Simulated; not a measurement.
Results of rVV10 (PAW) for SiF4 (I-43m, No. 217, 5 atoms in the cell).

Numerical settings: plane-wave cutoff 520 eV, 10×10×10 k mesh, Fermi–Dirac smearing 0.01 eV, scalar-relativistic PAW data made under PBE.

The cell is scaled about its equilibrium volume:

```json
[
 {"V (Å³/atom)": "14.619", "P (GPa)": "0.49", "direct gap at Γ (eV)": "8.254", "smallest gap on the k mesh (eV)": "7.437"},
 {"V (Å³/atom)": "14.924", "P (GPa)": "0.25", "direct gap at Γ (eV)": "8.210", "smallest gap on the k mesh (eV)": "7.440"},
 {"V (Å³/atom)": "15.228", "P (GPa)": "0.01", "direct gap at Γ (eV)": "8.166", "smallest gap on the k mesh (eV)": "7.441"},
 {"V (Å³/atom)": "15.533", "P (GPa)": "-0.15", "direct gap at Γ (eV)": "8.128", "smallest gap on the k mesh (eV)": "7.446"},
 {"V (Å³/atom)": "15.838", "P (GPa)": "-0.34", "direct gap at Γ (eV)": "8.091", "smallest gap on the k mesh (eV)": "7.448"}
]
```

The fundamental gap (7.44 eV at the equilibrium volume, with added k points) lies elsewhere than Γ–Γ.

Note: the relaxation could not lower the start's symmetry, so the cell can be a saddle point above a distorted one.

The program is a first-principles code.
